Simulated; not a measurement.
MoSi2: response to strain

Start from MoSi2 (space group I4/mmm, No. 139; a = 3.217 Å, c = 7.875 Å; relaxed with 0.1 eV smearing). Axes: x, y, z lie along a, b, c of the conventional cell.

Strains are applied to the cell and any free atomic positions relax; under biaxial strain the out-of-plane vector relaxes too.

Computed with plane-wave PAW DFT at the PBE level (unnamed code 420 eV), without spin-orbit coupling.

Candidates:
(a) uniaxial strain ε_xx = −5.61 %
(b) biaxial strain +1.43 %, plane normal [001], relaxed out of plane
(c) uniaxial strain ε_xx = −2.87 %
(d) strain tensor (xx, yy, zz, yz, xz, xy) = (+2.13, +1.69, +0.09, +0.33, +0.85, +0.27) %

Notes on the quantities. energy relative to the base: free energy F.

Problem. Order them by energy relative to the base, lowest first.

Solution. (b) biaxial strain +1.43 %, plane normal [001], relaxed out of plane (+7.9 meV/atom), (c) uniaxial strain ε_xx = −2.87 % (+14 meV/atom), (d) strain tensor (xx, yy, zz, yz, xz, xy) = (+2.13, +1.69, +0.09, +0.33, +0.85, +0.27) % (+18 meV/atom), (a) uniaxial strain ε_xx = −5.61 % (+57 meV/atom)

No phonon test of stability was made. The final runs are not spin-polarised.
